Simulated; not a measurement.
Take AgI in the wurtzite structure (space group P6_3mc, No. 186; a = 4.6506 Å, c = 7.5968 Å) as the base. Axes: x lies along a and z along c of the hexagonal cell.

Calculations: r2SCAN, PAW, 500 eV (scalar-relativistic without spin-orbit coupling).

Free-standing slabs (4 atom(s) a layer) normal to the y axis with 15 Å of vacuum; in-plane cell held at bulk.

One change was made to it. Results:

```tsv
quantity	base	after
band gap	1.86 eV	2.04 eV
valence-band top at Γ (three highest levels, from the VBM)	0.00, 0.00, -0.06 eV	0.00, -0.07, -0.21 eV
gap character	–	direct at Γ
```

Problem. Which of these changes matches the shifts?
A) 2 layers
B) 3 layers
C) 1 layer
D) 4 layers

Solution. D, 4 layers. For comparison, the band gap in the other runs: 2 layers gives 2.23 eV; 3 layers gives 2.11 eV; 1 layer gives 2.49 eV.

Spin-orbit coupling, missing from the scalar runs, can matter with I. Whether these cells are dynamically stable was not tested. k-point labels follow each cell's own Brillouin zone.
